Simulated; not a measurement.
An input (PBEsol, no SOC):

Input:
```yaml
crystal:
  lattice:
    - [3.9007535648, 0, 0]
    - [0, 3.9007535648, 0]
    - [0, 0, 8.4148164583]
  atoms:
    - { symbol: La, position: [0.5, 0, 0.1528685882] }
    - { symbol: La, position: [0, 0.5, 0.8471314118] }
    - { symbol: Fe, position: [0, 0, 0.5] }
    - { symbol: Fe, position: [0.5, 0.5, 0.5] }
    - { symbol: P, position: [0.5, 0, 0.6243987312] }
    - { symbol: P, position: [0, 0.5, 0.3756012688] }
    - { symbol: O, position: [0, 0, 0] }
    - { symbol: O, position: [0.5, 0.5, 0] }
basis: { ecutwfc: 420, ecutrho_ratio: 4, xc_grid: 2, fft_grid_basis: typed }
kpoints: { mp_grid: { grid: [12, 12, 6] } }
hamiltonian:
  xc: pbesol
  dispersion: none
  pseudopotentials: { kind: paw }
scf: { occupations: { method: fermi_dirac, width: 0.05 }, convergence: { dr2_threshold: 0.0000000008 } }
relax: { f_tol: 0.005, max_steps: 50 }
output: { forces: true, stress: true }
checkpoint: { write: state.ck, write_every: 1000 }
```

Which symmetry and how many k-points will the program report, and about how many plane waves at Γ?

Space group P4/nmm (ITA 129) with 16 operations, k-points 112 of 864, and 2533 plane waves at Γ.

And the final pressure?

-1.61 GPa (compression positive).

The cells carry an imposed strain or load. No phonon test of stability was made. No Hubbard U is applied and the magnetic state is the run's own (LaFePO not spin-polarised); small cells can't hold the antiferromagnetic order that many such compounds have, so gaps and moments can be off. All final runs are without spin polarisation. The cell was made from LaFePO (space group P4/nmm, No. 129; non-magnetic; a cell from a computed database, its experimental status unchecked) by this change: isotropic strain +0.47 %.
